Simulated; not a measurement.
Reference: ZnS (P6_3mc), PBE with spin-orbit coupling, rigid bands (plane waves, PAW); axes and stresses refer to this cell.

```
ZnS
1.0
    3.78213     0.00000     0.00000
   -1.89107     3.27542     0.00000
    0.00000     0.00000     6.20780
Zn S
2 2
Direct
  0.33333   0.66667   0.00042
  0.66667   0.33333   0.50042
  0.33333   0.66667   0.37458
  0.66667   0.33333   0.87458
```

The Seebeck coefficient, p-type 1e19 cm⁻³ is 361 μV/K. The hole conductivity mass is 1.17 mₑ and the Seebeck coefficient, n-type 1e19 cm⁻³ is -110 μV/K.

Problem. After one change the values are Seebeck coefficient, p-type 1e19 cm⁻³ 299 μV/K; hole conductivity mass 0.76 mₑ; Seebeck coefficient, n-type 1e19 cm⁻³ -107 μV/K. Name the change that produced these shifts.
A. hydrostatic pressure of -3 GPa (compression positive)
B. hydrostatic pressure of 6 GPa (compression positive)
C. biaxial stress in the c plane of -4 GPa (compression positive)
D. hydrostatic pressure of 4 GPa (compression positive)

Solution. C, biaxial stress in the c plane of -4 GPa (compression positive)

Masses are for dilute carriers at 300 K, harmonic means over directions unless an axis is named. Seebeck coefficients are for the stated density at 300 K, with one relaxation time for all states and whether or not that doping can be reached. Stresses and pressures are the targets of the relaxation.  The structure type is held under load, also where the real crystal would transform.

ZnS (P6_3mc) is not the form stable at room temperature and pressure; it is a metastable, high-pressure, high- or low-temperature or hypothetical form.
